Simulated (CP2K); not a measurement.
Band structure of ZrSe2 (P-3m1, 3 atoms in the cell).

```yaml
crystal:
  lattice:
    - [3.74293, 0.00000, 0.00000]
    - [-1.87146, 3.24147, 0.00000]
    - [0.00000, 0.00000, 6.28535]
  atoms:
    - { symbol: Zr, position: [0.00000, 0.00000, 0.00000] }
    - { symbol: Se, position: [0.66667, 0.33333, 0.75588] }
    - { symbol: Se, position: [0.33333, 0.66667, 0.24412] }
```

Level of theory: CP2K with PBE, GPW, DZVP-MOLOPT-SR-GTH basis, GTH-PBE potentials (GTH_POTENTIALS).

Settings: CUTOFF = 500 Ry; REL_CUTOFF = 60 Ry; SMEAR/METHOD = FERMI_DIRAC; ELECTRONIC_TEMPERATURE = 580.23 K; KPOINTS/SCHEME = MONKHORST-PACK 8 8 4; GAMMA_CENTERED = T; XC_FUNCTIONAL = PBE; Zr/BASIS_SET = DZVP-MOLOPT-SR-GTH-q12; Zr/POTENTIAL = GTH-PBE-q12; Se/BASIS_SET = DZVP-MOLOPT-SR-GTH-q6; Se/POTENTIAL = GTH-PBE-q6; METHOD = GPW; EPS_DEFAULT = 1e-10; EXTRAPOLATION = USE_GUESS.

The starting cell comes from a database of computed structures (which also holds hypothetical and non-ambient phases and stackings), without a prior relaxation at this level. Its lattice was rescaled by a random factor within 2.5 % of one. Values carry the incompleteness of an atom-centred basis.

Task: Predict the gap along the standard path and the places of the band edges.

Result: The gap along the path is 0.37 eV, from Γ to L; the smallest direct gap on it is 1.10 eV.

Levels in eV from the top of the valence band on the SCF mesh, bands 9 to 13:
```json
[
 {"point": "Γ", "9": "-2.80", "10": "-0.14", "11": "0.00", "12": "0.00", "13": "1.10"},
 {"point": "M", "9": "-2.77", "10": "-2.60", "11": "-2.09", "12": "-1.30", "13": "0.59"},
 {"point": "K", "9": "-3.68", "10": "-2.36", "11": "-2.36", "12": "-1.82", "13": "1.83"},
 {"point": "A", "9": "-2.77", "10": "-2.04", "11": "-0.13", "12": "-0.13", "13": "1.07"},
 {"point": "L", "9": "-2.73", "10": "-2.64", "11": "-1.06", "12": "-1.05", "13": "0.37"},
 {"point": "H", "9": "-3.48", "10": "-2.34", "11": "-2.10", "12": "-2.10", "13": "1.89"}
]
```

Higher empty bands are left out: an atom-centred basis made for the valence describes them poorly.
